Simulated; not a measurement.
# O vacancy + Y on the Zr site + Y on the Zr site (V_O+Y_Zr+Y_Zr) in metastable polar orthorhombic ZrO2

All values below come from PBE, PAW (plane waves to 420 eV). A 2×2×2 supercell of 96 sites was used; the energies come from a 2×2×2 shifted sampling of its zone. Sites at the start: the O(1,3-fold) site; Zr 2.04 Å away; Zr 2.16 Å away. Energies of charged states are corrected for periodic images (point charge plus alignment at distant sites). Dielectric constants: PBE linear response of the host. A cell of this size leaves errors of a few tenths of an eV.  Spin–orbit coupling is left out. Each state is the lowest found from its start.

| charge | moment (μB) | point group | largest move off a lattice site (Å) | image correction with alignment (eV) |
|---|---|---|---|---|
| +1* | 1.0 | C1 | 0.37 | – |
| 0 | not spin-polarised | C1 | 0.37 | 0.00 |
| −1 | 1.0 | C1 | 0.18 | 0.13 |

* At this level the carrier isn't localised at the defect: at charge +1 holes occupy the valence band. Such a state is shallow or no state of the defect, and this cell gives it no level.

Point groups are those of the whole cell at tolerances of 0.03 and 0.1 Å ("near" where only the looser one holds); none is given for unsettled states.

Transition levels above the valence-band maximum: ε(0/−1) = 2.98 eV. On the lower envelope of the bound states, inside the gap: (0/−1) at 2.98 eV.

Flagged in the runs: a host whose relaxation on this sampling wasn't shown to rest, a strain field that reaches the edge of the cell.

All states together cost around 3.0 core-hours (rough).
